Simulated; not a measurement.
Fault energy of cubic AlAs on sliding a {111} glide plane along <110>

Cell of 6 layers at fixed height, atoms free along the normal alone. Materials are held in the type named, stable or not.

Computed with PBE (plane waves to 420 eV, PAW). Spin–orbit coupling is left out; PBE gaps are too small against experiment.

```json
[
 {"slide (a/2<110>)": "0.1", "γ (mJ/m²)": "671"},
 {"slide (a/2<110>)": "0.2", "γ (mJ/m²)": "1990"},
 {"slide (a/2<110>)": "0.3", "γ (mJ/m²)": "3005"},
 {"slide (a/2<110>)": "0.4", "γ (mJ/m²)": "(withheld)"}
]
```

Complete the blanks.


- 0.4, γ (mJ/m²): 3582
